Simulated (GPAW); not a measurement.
Checking a run of GPAW on Se (P3_121, 3 atoms in the cell). The aim is a self-consistent single point with DFT PBE, plane waves, GPAW PAW datasets PBE (gpaw-data 1.0.1).

This input was run:

```python
from ase import Atoms
from ase.units import GPa
from gpaw import GPAW

atoms = Atoms(['Se', 'Se', 'Se'],
              cell=[[4.504820, 0.000000, 0.000000],
                    [-2.252410, 3.901289, 0.000000],
                    [0.000000, 0.000000, 4.978800]],
              scaled_positions=[[0.217890, 0.000000, 0.333333],
                                [0.000000, 0.217890, 0.666667],
                                [0.782110, 0.782110, 0.000000]],
              pbc=True)

calc = GPAW(mode={'name': 'pw', 'ecut': 600},
            xc='PBE',
            kpts={'size': (6, 6, 5), 'gamma': True},
            occupations={'name': 'fermi-dirac', 'width': 2.0},
            nbands=-6,
            convergence={'bands': -4},
            symmetry={'symmorphic': False, 'tolerance': 0.0005},
            maxiter=120,
            txt='-')

atoms.calc = calc

energy = atoms.get_potential_energy()
print('Energy (eV):', round(energy, 6))
forces = atoms.get_forces()
print('Forces (eV/Ang):')
print(forces.round(5))
stress = atoms.get_stress()
print('Stress (GPa, Voigt):', (stress / GPa).round(4))
```

The program printed (abridged):

```
Input parameters:
  convergence: {bands: -4}
  kpts: {gamma: True,
         size: (6, 6, 5)}
  maxiter: 120
  mode: {ecut: 600,
         name: pw}
  nbands: -6
  occupations: {name: fermi-dirac,
                width: 2.0}
  symmetry: {symmorphic: False,
             tolerance: 0.0005}
  xc: PBE

   [... lines left out ...]
  old densities: 5
  Damping of long wavelength oscillations: 50

Hamiltonian:
  XC and Coulomb potentials evaluated on a 54*54*60 grid
  External potential:
    NoExternalPotential

XC parameters: PBE with 2 nearest neighbor stencil

Number of atoms: 3
Number of atomic orbitals: 12
Number of bands in calculation: 15
Number of valence electrons: 18
Bands to converge: 11

Density initialized from atomic densities
  12 bands from LCAO basis set
  3 bands from random numbers

Atomic positions and initial magnetic moments

Positions:
   0 Se     0.981555    0.000000    1.659598    ( 0.0000,  0.0000,  0.0000)
   1 Se    -0.490778    0.850052    3.319202    ( 0.0000,  0.0000,  0.0000)
   2 Se     1.761632    3.051237    0.000000    ( 0.0000,  0.0000,  0.0000)

Unit cell:
           periodic     x           y           z      points  spacing
  1. axis:    yes    4.504820    0.000000    0.000000    27     0.1445
  2. axis:    yes   -2.252410    3.901289    0.000000    27     0.1445
  3. axis:    yes    0.000000    0.000000    4.978800    30     0.1660

  Lengths:   4.504820   4.504820   4.978800
  Angles:   90.000000  90.000000 119.999997

Effective grid spacing dv^(1/3) = 0.1588
     iter     time        total  log10-change:
                         energy   eigst   dens
iter:   1 --:--:--   -10.454256   -0.01
iter:   2 --:--:--   -10.377536   -1.42  -1.55
iter:   3 --:--:--   -10.356012   -2.46  -1.58
iter:   4 --:--:--   -10.339824   -2.77  -1.62
iter:   5 --:--:--   -10.335895   -3.77  -2.29
iter:   6 --:--:--   -10.333704c  -4.41  -2.29
iter:   7 --:--:--   -10.327465c  -3.74  -2.25
iter:   8 --:--:--   -10.326814c  -5.22  -2.95
iter:   9 --:--:--   -10.326085c  -5.64  -2.90
iter:  10 --:--:--   -10.325437c  -5.66  -3.12
iter:  11 --:--:--   -10.325006c  -6.49  -3.45
iter:  12 --:--:--   -10.324706c  -6.72  -3.30
iter:  13 --:--:--   -10.324282c  -6.34  -3.48
iter:  14 --:--:--   -10.324143c  -7.62c -4.08c
Converged after 14 iterations.

Dipole moment: (0.000000, 0.000000, 0.000000) |e|*Ang

Energy contributions relative to reference atoms: (reference = -198310.596392)

Kinetic:        +38.158214
Potential:      -28.592129
External:        +0.000000
XC:             -10.118575
Entropy (-ST):  -19.463712
Local:           -0.039796
SIC:             +0.000000
--------------------------
Free energy:    -20.055999
Extrapolated:   -10.324143

Showing only first 2 kpts
 Kpt  Band  Eigenvalues  Occupancy
  0     7      1.61232    1.59821
  0     8      3.20749    1.28357
  0     9      5.67537    0.68561
  0    10      5.67537    0.68561

  1     7      1.95152    1.54099
  1     8      2.91934    1.34838
  1     9      5.39649    0.74974
  1    10      5.40598    0.74751

   [... lines left out ...]
Fermi level: 4.37372
Gap: 1.558 eV
Direct gap: 1.627 eV
   [... lines left out ...]
Energy (eV): -10.324143

Forces in eV/Ang:
  0 Se    3.48014    0.00000   -0.00000
  1 Se   -1.74007    3.01389   -0.00000
  2 Se   -1.74007   -3.01389    0.00000

Stress tensor:
    -0.082614     0.000000     0.000000
     0.000000    -0.082614     0.000000
     0.000000     0.000000    -0.137943
Stress (GPa, Voigt): [-13.2362 -13.2362 -22.1009   0.       0.       0.    ]
```

Task: Is this run sound? If not, what is wrong?

Result: The run is not sound. The fault is a smearing width that is far too large. A width of many tenths of an electronvolt moves electrons far across the Fermi level or the gap, and the free energy and its derivatives carry a large smearing term. To fix it, use a width small against the gap or band features. The run converged in 14 iterations without an error; against the sound input the free energy falls by 3.20 eV/atom, the pressure goes from 1.48 to 16.19 GPa, the largest force goes from 0.307 to 3.480 eV/Å and the levels on both sides of the gap are partly filled. The bands themselves stay apart, by 1.56 eV on the mesh against 1.49 eV before.

The sound input it was made from differs as follows (other fixes are possible):
```diff
-            occupations={'name': 'fermi-dirac', 'width': 2.0},
+            occupations={'name': 'fermi-dirac', 'width': 0.0},
```

With that input, the run converged in 13 iterations: free energy E − TS (from the program's reference atoms) -10.4547 eV; top of the valence band (on the code's own zero) 3.61 eV; gap on the k-point mesh 1.49 eV; pressure 1.48 GPa; largest force (vector length) 0.307 eV/Å (DFT PBE, plane waves, GPAW PAW datasets PBE (gpaw-data 1.0.1)).

On the sound input: the starting cell comes from a database of computed structures (which also holds hypothetical and non-ambient phases and stackings), without a prior relaxation at this level.
